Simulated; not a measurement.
## (AlN)7/(GaN)1 wurtzite (11-20) superlattice on AlN

A (11-20) superlattice of 7 layers of AlN and 1 of GaN (both in the wurtzite type), in-plane lattice that of AlN; the cell holds Al14N16Ga2.

The numbers are results of PBE (plane waves to 420 eV, PAW), not measurements. No spin–orbit coupling; PBE gaps are too small against experiment. Its k-point mesh 5×5×2, Fermi–Dirac width 0.01 eV.

- period: 12.60 Å
- in-plane lattice vector: 5.422 Å
- strain of bulk GaN held on this lattice, in plane and along the normal: -2.73 and -4.30 %, then +2.47 %
- PBE gap of the superlattice over the mesh and listed points off it: 3.68 eV

```xyz
32
Lattice="5.4218 0.0000 0.0000 0.0000 5.0182 0.0000 0.0000 0.0000 12.5979" Properties=species:S:1:pos:R:3 pbc="T T T"
Al    -0.0018    -0.0112    -0.0013
N     -0.0141     1.8878     0.0250
Al     3.6163     2.4978    -0.0013
N      3.6286     4.3969     0.0250
Al     2.7090    -0.0153     1.5666
N      2.7084     1.8956     1.5588
Al     0.9055     2.4937     1.5666
N      0.9061     4.4047     1.5588
Al     0.0003    -0.0183     3.1262
N     -0.0004     1.8960     3.1288
Al     3.6142     2.4908     3.1262
N      3.6149     4.4051     3.1288
Al     2.7113    -0.0184     4.6926
N      2.7106     1.8960     4.6926
Al     0.9032     2.4906     4.6926
N      0.9039     4.4051     4.6926
Al     0.0003    -0.0183     6.2590
N     -0.0004     1.8960     6.2564
Al     3.6142     2.4908     6.2590
N      3.6149     4.4051     6.2564
Al     2.7090    -0.0153     7.8186
N      2.7084     1.8956     7.8263
Al     0.9055     2.4937     7.8186
N      0.9061     4.4047     7.8263
Al    -0.0018    -0.0112     9.3865
N     -0.0141     1.8878     9.3601
Al     3.6163     2.4978     9.3865
N      3.6286     4.3969     9.3601
Ga     2.7265    -0.0072    10.9915
N      2.7681     1.9552    10.9915
Ga     0.8880     2.5019    10.9915
N      0.8464     4.4643    10.9915
```
